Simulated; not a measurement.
A structure of Au-slab on WC-type WC(0001), W-ended-slab (a run towards one local minimum of the spacing) (the planes next to the gap being W below and Au above; layers strained to one cell) off equilibrium:

```yaml
crystal:
  lattice:
    - [2.86725, 0.00000, 0.00000]
    - [-1.43363, 2.48311, 0.00000]
    - [0.00000, 0.00000, 36.30300]
  atoms:
    - { symbol: W, position: [0.33333, 0.66667, 0.24791] }
    - { symbol: C, position: [0.66667, 0.33333, 0.28703] }
    - { symbol: W, position: [0.33333, 0.66667, 0.32614] }
    - { symbol: C, position: [0.66667, 0.33333, 0.36526] }
    - { symbol: W, position: [0.33333, 0.66667, 0.40437] }
    - { symbol: C, position: [0.66667, 0.33333, 0.44349] }
    - { symbol: W, position: [0.33333, 0.66667, 0.48260] }
    - { symbol: Au, position: [0.33333, 0.66667, 0.55648] }
    - { symbol: Au, position: [0.66667, 0.33333, 0.62169] }
    - { symbol: Au, position: [0.00000, 0.00000, 0.68689] }
    - { symbol: Au, position: [0.33333, 0.66667, 0.75210] }
```

Level of theory: PBE+D3(BJ) (plane waves to 420 eV, PAW). No spin–orbit coupling. Its k-point mesh 18×18×1, Fermi–Dirac width 0.05 eV. A dipole correction is on.

What forces act on the atoms (eV/Å, in the order given)?


```
atom     Fx     Fy      Fz
----  -----  -----  ------
W1    0.000  0.000   0.842
C2    0.000  0.000  -0.756
W3    0.000  0.000  -0.214
C4    0.000  0.000  -0.055
W5    0.000  0.000   0.139
C6    0.000  0.000   0.553
W7    0.000  0.000  -0.694
Au8   0.000  0.000  -0.230
Au9   0.000  0.000   0.292
Au10  0.000  0.000  -0.193
Au11  0.000  0.000   0.316
```
